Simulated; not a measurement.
## ZnS, response to strain

Take ZnS in the zinc blende structure (space group F-43m, No. 216; a = 5.357 Å) as the base. Axes: x, y, z lie along the cube axes.

Strains are applied to the cell and any free atomic positions relax; under biaxial strain the out-of-plane vector relaxes too.

Method: DFT with PBEsol, PAW potentials and a 420 eV plane-wave cutoff, spin-orbit coupling left out.

Candidates:
(a) biaxial strain +0.83 %, plane normal [111], relaxed out of plane
(b) biaxial strain −2.08 %, plane normal [111], relaxed out of plane
(c) biaxial strain +2.08 %, plane normal [111], relaxed out of plane
(d) biaxial strain +0.42 %, plane normal [111], relaxed out of plane

### Question
Order them by out-of-plane strain, highest first.

### Answer
(b) biaxial strain −2.08 %, plane normal [111], relaxed out of plane (+1.39 %), (d) biaxial strain +0.42 %, plane normal [111], relaxed out of plane (-0.28 %), (a) biaxial strain +0.83 %, plane normal [111], relaxed out of plane (-0.54 %), (c) biaxial strain +2.08 %, plane normal [111], relaxed out of plane (-1.31 %)

Whether these cells are dynamically stable was not tested.
